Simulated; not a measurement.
System: interstitial S in 4H silicon carbide (neutral cell). Method: PBE, PAW (plane waves to 420 eV).

Cell of 72 host sites held at the relaxed PBE lattice; a 2×2×2 k-point mesh shifted by half a step along c; Fermi-Dirac width 0.01 eV, spin-restricted; finite-size errors left in. Energies are static. The charge state is imposed; whether it is stable for some Fermi level was not computed. Sites that were not tried may lie lower. The start lies 0.047 eV above the lowest site run (PBE).

The step: a concerted move, in which C travels most (a rearrangement between two sites 1.04 Å apart); the atom moves 0.99 Å along (-0.07, -0.19, 0.08) of the unit cell; the moving atom starts with neighbours S at 1.70; Si at 1.80, Si at 1.88, Si at 1.92 Å and ends with S at 1.69; 2 Si at 1.83, Si at 2.00 Å.

### Question
Predict the migration barrier of this step from PBE, PAW.

### Answer
0.92 eV forward and 0.96 eV backward. At the saddle the moving atom has neighbours S at 1.63; Si at 1.74, Si at 1.77 Å. The program found a first-order saddle point.
